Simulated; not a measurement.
**(Ga,Si)(N,C): Ga3CN3Si**

A 32-atom cell of (Ga,Si)(N,C) started in the wurtzite structure, site fractions Ga 0.750, Si 0.250, N 0.750, C 0.250, short-range order +0.06 among the nearest mixed sites of the first mixed sublattice (0 is random, a negative value favours unlike neighbours), space group P1 at the end. The two sublattices are not mixed at random relative to each other: all Si lies in two neighbouring cation layers and all C in two anion layers away from them, with only one C–Si bond. The closed gap belongs to this layered arrangement and shouldn't be read as that of a random alloy.

The numbers are results of PBE (plane waves to 420 eV, PAW), not measurements. Spin–orbit coupling is left out; PBE gaps are too small against experiment. Its k-point mesh 4×4×2, Fermi–Dirac width 0.01 eV.

```
Property                                                                                                                                                                                                                            Result
--------------------------------------------------------  --------------------------------------------------------------------------------------------------------------------------------------------------------------------------------
volume per atom                                                                                                                                                                                                                   11.58 Å³
Ga–N bonds (within 1.22 times the sum of covalent radii)                                                                                                                                      2.028 Å on average, from 1.875 to 2.282 (32)
N–Si bonds (within 1.22 times the sum of covalent radii)                                                                                                                                      1.844 Å on average, from 1.718 to 2.045 (15)
C–Ga bonds (within 1.22 times the sum of covalent radii)                                                                                                                                      1.938 Å on average, from 1.882 to 2.058 (15)
C–Si bonds (within 1.22 times the sum of covalent radii)                                                                                                                                       1.772 Å on average, from 1.772 to 1.772 (1)
check of the structure type                               not passed: over a tenth of the atoms count other neighbours than the ideal type within 1.2 times their shortest bond (scaled by covalent radii), so no mixing enthalpy is given
PBE gap over the mesh and listed points off it                                                                                                                                                                         closed or nearly so
```

```yaml
crystal:
  lattice:
    - [6.40293, -0.01207, -0.00185]
    - [-3.21192, 5.56854, 0.00226]
    - [-0.00303, 0.00252, 10.40310]
  atoms:
    - { symbol: Si, position: [0.17190, 0.33307, 0.99918] }
    - { symbol: Ga, position: [0.16873, 0.33217, 0.48958] }
    - { symbol: Ga, position: [0.15510, 0.82981, 0.00793] }
    - { symbol: Ga, position: [0.17104, 0.84046, 0.48868] }
    - { symbol: Ga, position: [0.66523, 0.34164, 0.00353] }
    - { symbol: Ga, position: [0.66654, 0.33389, 0.48591] }
    - { symbol: Si, position: [0.66417, 0.81757, 0.00467] }
    - { symbol: Ga, position: [0.67106, 0.83923, 0.49055] }
    - { symbol: Ga, position: [0.33290, 0.15866, 0.25013] }
    - { symbol: Si, position: [0.32936, 0.16270, 0.75475] }
    - { symbol: Ga, position: [0.33715, 0.67131, 0.24539] }
    - { symbol: Ga, position: [0.33619, 0.67175, 0.75048] }
    - { symbol: Ga, position: [0.83004, 0.15985, 0.24129] }
    - { symbol: Si, position: [0.83001, 0.16150, 0.75635] }
    - { symbol: Ga, position: [0.83543, 0.66903, 0.25567] }
    - { symbol: Ga, position: [0.83314, 0.67387, 0.74154] }
    - { symbol: N, position: [0.16633, 0.33065, 0.16429] }
    - { symbol: N, position: [0.15013, 0.31117, 0.70407] }
    - { symbol: C, position: [0.16428, 0.82865, 0.18870] }
    - { symbol: N, position: [0.18201, 0.85896, 0.70777] }
    - { symbol: N, position: [0.66851, 0.33327, 0.18364] }
    - { symbol: N, position: [0.65491, 0.30592, 0.71603] }
    - { symbol: C, position: [0.66735, 0.82910, 0.17490] }
    - { symbol: N, position: [0.67603, 0.86449, 0.69804] }
    - { symbol: C, position: [0.33600, 0.17089, 0.44096] }
    - { symbol: N, position: [0.32113, 0.18220, 0.92794] }
    - { symbol: N, position: [0.33415, 0.66677, 0.44374] }
    - { symbol: N, position: [0.34428, 0.64710, 0.94015] }
    - { symbol: N, position: [0.83692, 0.17142, 0.43362] }
    - { symbol: N, position: [0.84841, 0.15908, 0.93223] }
    - { symbol: C, position: [0.83487, 0.66770, 0.45346] }
    - { symbol: N, position: [0.81672, 0.67616, 0.93285] }
```
